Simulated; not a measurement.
Model: Si(100) 2x1 dimer surface, one row of 4 dimers, 5 layers, bottom layer H-capped and fixed, every top atom capped by H; cell 7.7 x 15.3 Å; about 5 Å thick over the host's atoms, 24 atoms held; the lower dihydride is canted and the layers over it are shifted sideways by a few tenths of an Å, alike in all states. Computed with PBE-D3(BJ) (plane waves to 420 eV, PAW). k mesh 2 x 1 x 1. The slab states were run without spin polarisation. Results hold for this slab, coverage and mesh. All energies are electronic energies at 0 K, without vibrations. Each state was relaxed from one prepared geometry.

End state of this step: H2O attacks the fragment of ZrCl4 (once exchanged) and HCl forms. Atoms near the product:

| atom | x (Å) | y (Å) | z (Å) |
|---|---|---|---|
| H(61) | 1.160 | 8.351 | 8.991 |
| H(62) | 1.119 | 12.135 | 8.999 |
| H(63) | 4.617 | 12.123 | 9.015 |
| Zr(a0) | 4.760 | 7.733 | 10.164 |
| Cl(a2) | 6.793 | 6.585 | 10.127 |
| Cl(a3) | 2.947 | 6.515 | 11.010 |
| Cl(a4) | 2.035 | 10.719 | 11.586 |
| O(b0) | 4.880 | 9.469 | 11.026 |
| H(b1) | 3.243 | 10.242 | 11.386 |
| H(b2) | 5.562 | 10.100 | 11.302 |

### Question
What energy does it take to move HCl into the gas, one a cell, with the surface relaxed behind it, and what are its closest contacts before it leaves?

### Answer
0.27 eV. Its closest contacts to the rest of the cell: H(b1)...O(b0) 1.84 Å, H(b1)...H(b2) 2.32 Å, Cl(a4)...H(62) 3.09 Å.
